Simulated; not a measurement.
A structure of (Ni,Pt)Ge alloy cell Ni7PtGe8 (MnP type start) off equilibrium:

```
CELL_PARAMETERS angstrom
     -5.36407     3.57708     0.00240
      5.36407     3.57708    -0.00240
      0.00265    -3.57708    -5.89957
ATOMIC_POSITIONS crystal
  Ge 0.68001 0.48368 0.41369
  Ge 0.16512 0.97583 0.39095
  Ge 0.83562 0.02432 0.58421
  Ge 0.30990 0.49859 0.58421
  Ge 0.74501 0.44729 0.91749
  Ge 0.22020 0.92248 0.91748
  Ge 0.78191 0.07175 0.10366
  Ge 0.26595 0.57412 0.09007
  Ni 0.52735 0.03588 0.30234
  Ni 0.01646 0.52499 0.30234
  Ni 0.97535 0.46717 0.69252
  Pt 0.47772 0.96886 0.69658
  Ni 0.77989 0.77237 0.80226
  Ni 0.28488 0.27689 0.81177
  Ni 0.70752 0.71811 0.19521
  Ni 0.22710 0.23769 0.19521
```

Computed with r2SCAN (plane waves to 500 eV, PAW). No spin–orbit coupling; the runs are not spin-polarised. Its k-point mesh 6×6×6, Fermi–Dirac width 0.05 eV.

Problem. What forces act on the atoms (eV/Å, in the order given), and what is the pressure?

Solution. 
| atom | Fx | Fy | Fz |
|---|---|---|---|
| Ge1 | 0.123 | 0.000 | 0.024 |
| Ge2 | -0.079 | 0.000 | -0.288 |
| Ge3 | -0.117 | -0.360 | 0.041 |
| Ge4 | -0.117 | 0.360 | 0.041 |
| Ge5 | -0.259 | -0.330 | 0.036 |
| Ge6 | -0.259 | 0.330 | 0.036 |
| Ge7 | 0.303 | 0.000 | 0.299 |
| Ge8 | 0.144 | 0.000 | 0.143 |
| Ni9 | -0.209 | -0.168 | 0.012 |
| Ni10 | -0.209 | 0.168 | 0.012 |
| Ni11 | 0.250 | 0.000 | -0.161 |
| Pt12 | 0.355 | 0.000 | -0.018 |
| Ni13 | 0.159 | 0.000 | 0.129 |
| Ni14 | 0.269 | 0.000 | 0.038 |
| Ni15 | -0.178 | 0.167 | -0.172 |
| Ni16 | -0.178 | -0.167 | -0.172 |

Pressure: -4.47 GPa.
